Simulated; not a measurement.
Bader charge (e) of the atoms of the slab's upper half, from the top down, for the (100) surface of rock-salt TaC, Ti on all Ta sites of the top plane (bottom of the slab: a bare face, its two planes held).

The numbers are results of PBE (plane waves to 420 eV, PAW), not measurements.

Model: 12-atom slab, 11.1 Å thick at the start, 12x12x1 mesh, Fermi-Dirac 0.1 eV, dipole correction, 4 atoms held, the rest relaxed; held to the start's symmetry, so lower structures may exist; no spin, no spin-orbit, no U. In PBE it lies 0.48 eV a 1x1 cell over the lowest computed structure of the same composition (Ti on all Ta sites of the second plane).

Q: The atoms and their depths (Å) are C11 0.00, Ti12 0.11, C9 2.18, Ta10 2.20, Ta8 4.41, C7 4.45. Give the Bader charge (e) of each.

A: C11 -1.69, Ti12 1.68, C9 -1.90, Ta10 1.90, Ta8 1.90, C7 -1.90.
